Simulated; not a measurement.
Formation energy of CoSn (P6/mmm) from the elements: levels of theory

This concerns the formation energy of CoSn (P6/mmm) from the elements. Reaction: Co (hcp) + Sn (white tin) → CoSn (P6/mmm). A negative value means that the right-hand side lies lower. The value is per atom of the solid.

CoSn (P6/mmm), 6 atoms in the cell; spin state with PBE: no moments. Conventional cell: a = 5.2896 Å, b = 5.2896 Å, c = 4.2452 Å, α = 90.00°, β = 90.00°, γ = 120.00°.

Co (hcp, P6₃/mmc), 2 atoms in the cell; spin state with PBE: parallel moments, net moment 3.2 μB a cell.

The program with PAW potentials; structures come from PBE relaxations, nuclei static, no net charge. The program runs with its PAW set soft_1. Other levels take these structures. The lattices are those relaxed with PBE, so at other levels the solids can be strained, which adds to the spread. A dispersion term (D3(BJ), or D4 for r2SCAN) was computed beside these levels and is taken off wherever the name lacks it. The runs are scalar-relativistic, without spin-orbit coupling. Spin states are those reached from the starting moments, not proven ground states.

| Level | value (eV/atom) |
|---|---|
| PBE | -0.11 |
| PBE+D3(BJ) | -0.13 |
| LDA | -0.19 |
| PBEsol | … |
| RPBE | … |

Task: Complete the blanks.

Result: 
- PBEsol, value (eV/atom): -0.15
- RPBE, value (eV/atom): -0.08

The levels span 0.11 eV/atom, from LDA (-0.19) to RPBE (-0.08).
